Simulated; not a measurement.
Zinc-blende SiC (3C) under load, which lowers its space group to Imm2, PBEsol with spin-orbit coupling, rigid bands. Condition of this run: uniaxial stress along [110] of 1 GPa (compression positive) (the target of the relaxation). Band gap 1.22 eV, N_c = 1.20e19 cm⁻³ and N_v = 9.24e19 cm⁻³ at 300 K, conductivity masses along z (a = (0.00, 2.18, 2.18) Å; b = (2.18, 0.00, 2.18) Å; c = (2.17, 2.17, 0.00) Å) of 0.266 mₑ (electrons) and 0.711 mₑ (holes). Take k_BT = 0.02585 eV.

Task: What thermal injection velocity √(2k_BT/πm) limits a ballistic channel along the direction named?

Result: 1.04e7 cm/s for electrons and 6.38e6 cm/s for holes, a ratio of √(m_h/m_e) = 1.63, for dilute carriers.

Task: Find the intrinsic carrier density and the intrinsic Fermi level.

Result: n_i = √(N_c N_v) exp(−E_g/2k_BT) = 3.33e19 × exp(−23.60) = 1.9e9 cm⁻³. The level lies (k_BT/2) ln(N_v/N_c) = 26 meV from mid-gap (positive towards the conduction band). Each 0.1 eV added to the gap lowers n_i by a factor of 6.9.

Task: What built-in voltage has an abrupt junction with N_A = 1e16 and N_D = 1e17 cm⁻³, all dopants ionised?

Result: V_bi = E_g/e − (k_BT/e) ln(N_c N_v/(N_A N_D)) = 1.22 − 0.02585 × 13.92 = 0.86 V, for the computed gap.

Rigid bands with the computed gap. PBEsol makes the gap of SiC much too small, so the real n_i is many orders of magnitude lower and the real V_bi higher. The masses take one relaxation time for all states.
